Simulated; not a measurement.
**GaN: strain along the normal**

GaN (zinc blende, F-43m, 11.763 Å³/atom at rest) under an equal strain ε in the (001) plane with the normal axis free, as in a coherent film. PBE in a plane-wave DFT program (PAW, default set), 420 eV, 12×12×12 Γ-centred mesh, Fermi-Dirac smearing 0.05 eV; ions are relaxed within the symmetry of each cell.

Here s stands for strain and y for normal strain.

```csv
strain (%),normal strain (%)
-1.50,1.53
-1.00,1.02
-0.50,0.52
0.00,0.00
0.50,-0.52
1.00,-1.05
1.50,-1.58
3.00,?
```

**Question.** Fit y against s with a straight line, and predict the withheld value at s = 3.00.

**Answer.** Means: s 0, y -0.011. About the means, the sum of products is -7.2550 and the sum of squares of s is 7.0000; the slope is their ratio. Least squares gives y = -0.011 - 1.0364·s. Residuals (row less fit): -0.014, -0.005, 0.013, 0.011, 0.009, -0.003, -0.014; standard error 0.013 (degrees of freedom: 5). The slope, -1.04 ± 0.00, is the elastic response of the normal axis, −2C12/C11 for this plane. At the withheld row, y = -0.011 - 1.0364 × 3.0 = -3.120%. The calculation gives -3.22%, 0.100% below the prediction (2.1 % of the range of y in the table). The row lies outside the fitted rows, so this is an extrapolation. From the scatter of the fitted rows alone, a prediction at this place has a standard error of 0.020%, so the miss is 5.0 times that.

One order more, fitted to all 13 runs of the series, follows each within 0.01, so the miss is the next term of a smooth law. GaN is here a metastable form; wurtzite is the usual one. Rows are the converged runs of the series near zero and its far end; series whose fitted rows scatter by over a few per cent of the range, as at a crossing or softening among them, aren't shown in this form. Most that stay on the fit to the last digits aren't either.
